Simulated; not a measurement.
## TiB2, pressure series

Start from TiB₂ (space group P6/mmm, No. 191; a = 2.9939 Å, c = 3.1595 Å).

Cell and atoms are relaxed at each pressure.

The values are results of plane-wave PAW DFT at the LDA level (unnamed code 420 eV), scalar-relativistic without spin-orbit coupling, not measurements.

```tsv
P (GPa)	V (Å³/atom)
-1.99	8.235
-0.99	8.205
0.89	8.149
2.09	8.115
4.50	8.048
9.00	7.929
15.00	7.782
22.50	7.616
30.00	7.465
```

A third-order Birch–Murnaghan fit to these points gives V₀ = 8.18 Å³/atom, B₀ = 277 GPa and B₀′ = 3.9. At pressure 30 GPa the volume is 91.3 % of V₀.

TiB₂ has no gap in these runs; the k-mesh is 13 × 13 × 10, Γ-centred, with Fermi–Dirac smearing of 0.05 eV. Load acts through the strain it causes; cell and atoms are relaxed under it. No phonon test of stability was made. Competing high-pressure phases were not computed. The final runs are not spin-polarised.
